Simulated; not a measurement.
## SrO, response to strain

Base system: SrO in the rock salt structure (space group Fm-3m, No. 225; a = 5.195 Å). Axes: x, y, z lie along the cube axes.

Strains are applied to the cell and any free atomic positions relax; under biaxial strain the out-of-plane vector relaxes too.

Computed with PBE/PAW, without spin-orbit coupling.

Notes on the quantities. energy relative to the base: free energy F.

| biaxial strain, plane normal [001], relaxed out of plane (%) | energy relative to the base (meV/atom) |
|---|---|
| 0 | 0.0 |
| 0.5 | ? |
| 1 | 1.9 |
| 1.5 | 4.1 |
| 2 | 7.2 |
| 2.5 | 11.0 |
| 3 | 15.5 |

Question: Fit ΔE = Aε² + Bε³ (ε in %) to the rows shown and predict the withheld row.

Answer: Least squares on the printed values gives A = 1.95 and B = -0.075 meV/atom (largest residual 0.0 meV/atom); this predicts 0.5 meV/atom, and the run gives 0.5 meV/atom, in agreement.

Whether these cells are dynamically stable was not tested.
